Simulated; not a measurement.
Starting structure for the (110) surface of germanium, C on one of 2 atoms under the surface, Cl on every dangling bond (bottom of the slab: built like the top, H on every dangling bond, free).

```xyz
18
Lattice="4.0729 0.0000 0.0000 0.0000 5.7600 0.0000 0.0000 0.0000 32.0000" Properties=species:S:1:pos:R:3 pbc="T T T"
Ge     0.0000     0.0000     9.5150
Ge     2.0365     4.3200     9.5150
Ge     2.0365     2.8800    11.5515
Ge     0.0000     1.4400    11.5515
Ge     0.0000     0.0000    13.5879
Ge     2.0365     4.3200    13.5879
Ge     2.0365     2.8800    15.6244
Ge     0.0000     1.4400    15.6244
Ge     0.0000     0.0000    17.6609
Ge     2.0365     4.3200    17.6609
C      2.0365     2.8800    19.6973
Ge     0.0000     1.4400    19.6973
Ge     0.0000     0.0000    21.7338
Ge     2.0365     4.3200    21.7338
H      0.0000     0.9064     8.2331
H      2.0365     3.4136     8.2331
Cl     0.0000     0.8916    23.7669
Cl     2.0365     3.4284    23.7669
```

Level of theory: PBE (plane waves to 420 eV, PAW).

Set-up: 18 atoms, 15.5 Å thick at the start with caps and adatoms; mesh 7x5x1; 0.025 eV smearing; dipole correction on; 2 atoms held, the rest relaxed; held to the start's symmetry, so lower structures may exist; no spin (no spin-polarised run to compare, though such a face may carry moments), no spin-orbit, no U. Held atoms (counted from 1): 7, 8.

Problem. Which atoms move most when this structure relaxes, how far, and what energy is gained?

Solution. the energy falls by 2.04 eV; C starts on a germanium site with four Ge neighbours, and its bonds to the Ge above and the Ge below shorten most; the two Cl atoms end 0.7 Å apart in height. In PBE it is, or lies within 0.01 eV a 1x1 cell of, the lowest of the 2 structures of its composition computed so far; larger cells were not tried. Moves over a fifth of the largest (Å, atoms counted from 1):

```csv
atom,Δx,Δy,Δz
Cl18,0.00,-0.34,-1.10
Ge14,0.00,0.03,-0.85
Cl17,0.00,-0.53,-0.42
Ge12,0.00,0.50,-0.24
Ge13,0.00,0.06,-0.54
C11,0.00,0.19,-0.36
```

Path of the relaxation:

```json
[
 {"step": "1", "E − E_final (eV)": "2.039", "largest force component (eV/Å)": "2.467"},
 {"step": "2", "E − E_final (eV)": "1.169", "largest force component (eV/Å)": "1.166"},
 {"step": "4", "E − E_final (eV)": "0.343", "largest force component (eV/Å)": "0.467"},
 {"step": "5", "E − E_final (eV)": "0.174", "largest force component (eV/Å)": "0.360"},
 {"step": "6", "E − E_final (eV)": "0.067", "largest force component (eV/Å)": "0.236"},
 {"step": "7", "E − E_final (eV)": "0.014", "largest force component (eV/Å)": "0.121"},
 {"step": "9", "E − E_final (eV)": "0.000", "largest force component (eV/Å)": "0.018"},
 {"step": "10", "E − E_final (eV)": "0.000", "largest force component (eV/Å)": "0.018"}
]
```
